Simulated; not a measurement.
Where the default PAW files enter, the runs use the earlier of the program's two default sets.

Input:

```xyz
6
Lattice="3.5580 0.0000 0.0000 0.0000 3.5580 0.0000 0.0000 0.0000 5.1719" Properties=species:S:1:pos:R:3 pbc="T T T"
Hf     1.7790     1.7790     2.5859
Hf     0.0000     0.0000     0.0000
O      0.0000     1.7790     3.6059
O      0.0000     1.7790     1.0199
O      1.7790     0.0000     4.1519
O      1.7790     0.0000     1.5660
```

Space group of this cell: P4_2/nmc. The cell is taken as given; by r2SCAN its mean pressure is 4.2 GPa.

The numbers are results of r2SCAN (plane waves, PAW), not measurements.

The current runs along the normal of the first two printed vectors; no spin-orbit coupling. Scaled by the factor s: all lengths (ions clamped). The band gaps are read on the k-mesh. The meshes follow the cell: 10×10×6 and 10×10 across at s = 0.98, 8×8×6 and 8×8 across at s = 1.00, 8×8×6 and 8×8 across at s = 1.02.

```json
[
 {"s": "0.98", "mean pressure (GPa)": "23.2", "band gap (eV)": "?"},
 {"s": "1.00", "mean pressure (GPa)": "4.2", "band gap (eV)": "5.31"},
 {"s": "1.02", "mean pressure (GPa)": "-10.5", "band gap (eV)": "5.06"}
]
```

### Question
Take the slope of the band gap against ln s from the two given rows, extrapolate to s = 0.98, and say what the run there gives.

### Answer
Slope = (5.06 − 5.31) / ln 1.02 = -12.6 eV. The line gives 5.31 + (-12.6) × ln 0.98 = 5.57 eV. The run gives 5.53 eV, about 0.04 eV under the line. Part of so small a difference may come from the denser k-mesh at s = 0.98, so it isn't a clean measure of curvature.
